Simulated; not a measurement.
**A computed series for Fe: response to strain and stress**

Base system: Fe in the hcp (Mg type) structure (space group P6_3/mmc, No. 194; not spin-polarised; relaxed with 0.1 eV smearing).

```
Fe
1.0
    2.42961     0.00000     0.00000
   -1.21481     2.10410     0.00000
    0.00000     0.00000     3.84381
Fe
2
Direct
  0.33333   0.66667   0.25000
  0.66667   0.33333   0.75000
```

Cartesian axes are those of the cell as printed.

Atoms relax in every strained cell; under biaxial strain the out-of-plane vector relaxes, under stress the whole cell.

Computed with PBEsol, PAW, 420 eV (spin-orbit coupling left out).

| variant | pressure | volume per atom | space group |
|---|---|---|---|
| base | 0.0 GPa | 9.83 Å³ | P6_3/mmc (No. 194) |
| biaxial strain −2.28 %, plane normal [001] | [?] | [?] | P6_3/mmc (No. 194) |
| biaxial strain +3.56 %, plane normal [001] | -13.8 GPa | 10.35 Å³ | P6_3/mmc (No. 194) |
| biaxial strain +3.74 %, plane normal [001] | -14.3 GPa | 10.38 Å³ | P6_3/mmc (No. 194) |
| isotropic strain +5.75 % | -36.6 GPa | 11.62 Å³ | P6_3/mmc (No. 194) |
| uniaxial strain ε_xx = −5.62 % | 22.1 GPa | 9.27 Å³ | Cmcm (No. 63) |
| 5 GPa uniaxial compression along x | – | 9.77 Å³ | Cmcm (No. 63) |

**Question.** Complete the table.

**Answer.** 
- biaxial strain −2.28 %, plane normal [001], pressure: 12.4 GPa
- biaxial strain −2.28 %, plane normal [001], volume per atom: 9.49 Å³

Relaxations keep the symmetry that start and load share; stability was not tested. So far from ambient conditions the real material may have changed phase. The seeded moments were lost for the base. Run without spin polarisation: Fe. This is not the ambient-pressure structure of Fe.
